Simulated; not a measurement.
Data:

End structure of the (111)A surface of zinc-blende InP, In-terminated, H on every top atom (bottom of the slab: 3 H on 4 bottom sites):

```
CELL_PARAMETERS angstrom
      8.42871     0.00000     0.00000
     -4.21436     7.29948     0.00000
      0.00000     0.00000    30.50000
ATOMIC_POSITIONS crystal
  P  0.00231 0.99769 0.31661
  P  0.49539 0.99769 0.31661
  P  0.00231 0.50461 0.31661
  P  0.50000 0.50000 0.29953
  In 0.34643 0.19287 0.33911
  In 0.83333 0.16667 0.33973
  In 0.34643 0.65357 0.33911
  In 0.80713 0.65357 0.33911
  P  0.33333 0.16667 0.42375
  P  0.83333 0.16667 0.42375
  P  0.33333 0.66667 0.42375
  P  0.83333 0.66667 0.42375
  In 0.16667 0.33333 0.45195
  In 0.66667 0.33333 0.45195
  In 0.16667 0.83333 0.45195
  In 0.66667 0.83333 0.45195
  P  0.16635 0.33317 0.53618
  P  0.66683 0.33317 0.53618
  P  0.16667 0.83333 0.53618
  P  0.66683 0.83365 0.53618
  In 0.99994 0.00006 0.56600
  In 0.50013 0.00006 0.56600
  In 0.99994 0.49987 0.56600
  In 0.50000 0.50000 0.56579
  P  0.00002 0.99998 0.64921
  P  0.49995 0.99998 0.64921
  P  0.00002 0.50005 0.64921
  P  0.50000 0.50000 0.64903
  In 0.33344 0.16688 0.68095
  In 0.83333 0.16667 0.68099
  In 0.33344 0.66656 0.68095
  In 0.83312 0.66656 0.68095
  H  0.99799 0.00201 0.26988
  H  0.50403 0.00201 0.26988
  H  0.99799 0.49597 0.26988
  H  0.33369 0.16738 0.73785
  H  0.83333 0.16667 0.73789
  H  0.33369 0.66631 0.73785
  H  0.83262 0.66631 0.73785
```

Model: 39-atom slab, 14.4 Å thick at the start with caps and adatoms, 3x3x1 mesh, Fermi-Dirac 0.025 eV, dipole correction, single point; on the structure that PBE left under its start's symmetry; spin-polarised, ending with about 0.1 μB a cell, a value that depends on the mesh; orders that need a larger cell were not tried, no spin-orbit, no U. The slab shows no gap on its mesh. The program's check for a lower electronic state was not made. It is one candidate, not shown to be the stable structure of the face.

Q: Estimate the work function of the top face that r2SCAN, at the PBE geometry and the start's symmetry returns for this input.

A: 6.54 eV
